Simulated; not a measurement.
Consider this model of amorphous Si24O49Mg.

```
CELL_PARAMETERS angstrom
     10.21174    -0.06835     0.34716
     -0.06835    10.43454    -0.09032
      0.34716    -0.09032    10.43716
ATOMIC_POSITIONS crystal
  Si 0.00677 0.38435 0.01096
  Si 0.03924 0.76480 0.79602
  Si 0.23405 0.81835 0.01443
  Si 0.26895 0.28045 0.85926
  Si 0.51605 0.81123 0.90051
  Si 0.33303 0.59785 0.17720
  Si 0.92084 0.00166 0.69636
  Si 0.69671 0.97249 0.07020
  Si 0.82716 0.17827 0.89400
  Si 0.08633 0.29136 0.26089
  Si 0.83046 0.78313 0.24825
  Si 0.26668 0.12562 0.62366
  Si 0.48582 0.08789 0.51806
  Si 0.57857 0.58059 0.02697
  Si 0.97404 0.54776 0.60939
  Si 0.22569 0.48492 0.42431
  Si 0.47483 0.11908 0.22994
  Si 0.42689 0.34817 0.07198
  Si 0.03316 0.10594 0.45016
  Si 0.78721 0.72848 0.46245
  Si 0.88544 0.64931 0.00692
  Si 0.42346 0.38789 0.62359
  Si 0.18653 0.03291 0.21141
  Si 0.64681 0.90921 0.65610
  O  0.57765 0.06298 0.12303
  O  0.80527 0.05913 0.99466
  O  0.15712 0.93152 0.09764
  O  0.88465 0.29287 0.98365
  O  0.85585 0.63497 0.55574
  O  0.20429 0.35349 0.34005
  O  0.63840 0.86285 0.97788
  O  0.24650 0.14565 0.77649
  O  0.02164 0.39032 0.16708
  O  0.52418 0.65403 0.90304
  O  0.14700 0.17564 0.16748
  O  0.60622 0.04754 0.59711
  O  0.77856 0.93374 0.72969
  O  0.55653 0.42571 0.01275
  O  0.90339 0.74869 0.88825
  O  0.94553 0.12224 0.79129
  O  0.75679 0.90351 0.19082
  O  0.34168 0.03297 0.23727
  O  0.57438 0.41347 0.62460
  O  0.24199 0.69578 0.10633
  O  0.98068 0.53037 0.97091
  O  0.70716 0.22520 0.81914
  O  0.38118 0.86742 0.96885
  O  0.66796 0.80446 0.54093
  O  0.93017 0.71963 0.13833
  O  0.98135 0.22555 0.36866
  O  0.05884 0.64046 0.70384
  O  0.10400 0.00365 0.34800
  O  0.52792 0.85935 0.75343
  O  0.33405 0.38562 0.75940
  O  0.91969 0.04579 0.54627
  O  0.33926 0.46218 0.52322
  O  0.90469 0.42588 0.67326
  O  0.73390 0.60428 0.03370
  O  0.31525 0.45570 0.11003
  O  0.73220 0.67456 0.32457
  O  0.14401 0.16183 0.54657
  O  0.28400 0.59676 0.32792
  O  0.13511 0.33466 0.92573
  O  0.08354 0.52063 0.48963
  O  0.03361 0.89449 0.71028
  O  0.40321 0.22382 0.57657
  O  0.89522 0.82616 0.38368
  O  0.45623 0.26946 0.19987
  O  0.49045 0.63395 0.15466
  O  0.35094 0.00395 0.56044
  O  0.16148 0.78019 0.88662
  O  0.37204 0.24830 0.96610
  O  0.53330 0.10990 0.37180
  Mg 0.72970 0.36278 0.70224
```

Methods: PBE, scalar-relativistic without spin-orbit coupling; r2SCAN, scalar-relativistic without spin-orbit coupling; HSE06, scalar-relativistic without spin-orbit coupling. Neutral PBE cell, which sets geometry, pressure and energy: sampling: a 2×2×2 Γ-centred mesh; Fermi-Dirac width 0.02 eV; no spin polarisation. Exact exchange is cut at the faces of this 10 Å cell, which leaves hybrid gaps a finite-size error.

It comes from a melt-quench run on a machine-learned potential (CHGNet), relaxed afterwards by DFT. O atoms were pushed apart during the dynamics, to hinder bonds among them. The hot cell started wider than the set density and was brought back towards it in steps. It is the lowest in DFT energy of 2 quenches. It is a model cell: composition and starting density were chosen by hand, and all elements were melted together. No dispersion term was used. The simulated quench is rapid and tends to freeze in more defects than a deposited or slowly cooled glass has. Values belong to this one cell and scatter from quench to quench. The volume was held where the preparation left it and the shape relaxed.

Give the pressure, the energy against reference phases and the spacing of the highest filled and lowest empty levels.


| Item | Value |
|---|---|
| Pressure on a 2×2×2 Γ-centred mesh | 2.38 GPa |
| Largest force and stress component on that mesh (the relaxation ran on the zone centre alone) | 0.03 eV/Å and 2.4 GPa |
| Energy relative to alpha cristobalite + rock-salt MgO (lowest mix at this level among the phases computed, not always the ambient ones) | 0.106 eV/atom |
| Level gap on a 2×2×2 Γ-centred mesh (PBE) | 4.37 eV |
| Level gap at the zone centre (PBE) | 4.38 eV |
| Level gap at the zone centre (r2SCAN) | 5.01 eV |
| Level gap at the zone centre (HSE06) | 6.10 eV |
| Distance between the nearest levels spread over more than a fifth of the atoms or a third of the atoms of their main element (six at least) (PBE, zone centre) | 5.60 eV |

At PBE and the zone centre, how localised are the states just below and above the Fermi level (participation number: the atoms over which a state spreads)?

The highest filled state is spread over 1.9 atoms' worth, largest on O46, with weights by element (charge in smoothed Voronoi cells) O 0.94, Si 0.04, Mg 0.02. The lowest empty state is spread over 50.4 atoms' worth, largest on Si12, with weights by element (charge in smoothed Voronoi cells) O 0.72, Si 0.25, Mg 0.03.

At PBE the levels at the filled edge of the gap are localised (band-tail or defect states), and the nearest spread-out levels lie 5.6 eV apart at the zone centre.

Bonds are counted up to Si-Si 2.60 Å, Si-O 1.94 Å, Si-Mg 2.82 Å, O-O 1.58 Å, O-Mg 2.48 Å, Mg-Mg 3.19 Å. Two cations that share two anions don't count as bonded, nor two that share one unless they lie closer than Si-Si 2.38 Å, Si-Mg 2.74 Å, Mg-Mg 3.10 Å.

Added carriers, by PBE, scalar-relativistic without spin-orbit coupling on the zone centre alone. Charged cells keep the cell fixed and stand in a uniform background, with no image correction, at a width of 0.01 eV; where the count is odd the moment is locked at 1 μB, unless the neutral cell bore moments. Each starts from the undistorted neutral geometry alone. PBE's self-interaction favours spread-out carriers, so it can miss traps that a hybrid finds.

What happens at PBE when the cell takes an extra electron and the atoms relax?

Relaxation lowers the charged cell by 1.19 eV. The largest moves are Si12 0.73 Å, O66 0.66 Å, O43 0.54 Å, O65 0.29 Å. The level that holds the added charge spreads over 3.2 atoms' worth, most on Si12 (weight 0.53): a localised (trapped) carrier, which neighbours of that atom can share. Bonds broken: Si12-O66. Made neutral again at that geometry, the cell lies +2.48 eV from the neutral start (a closed shell was imposed there, with levels 0.25 eV apart, so this is an upper bound).

What happens at PBE when the cell takes a hole and the atoms relax?

Relaxation lowers the charged cell by 0.17 eV. The largest moves are Si9 0.09 Å, O40 0.09 Å, Mg74 0.07 Å, Si15 0.07 Å. The level that was emptied spreads over 5.9 atoms' worth, most on O46 (weight 0.35): a localised (trapped) carrier, which neighbours of that atom can share. No bond crosses its cut-off with a change of over 0.15 Å (metal-metal contacts aside). Made neutral again at that geometry, the cell lies +0.27 eV from the neutral start.
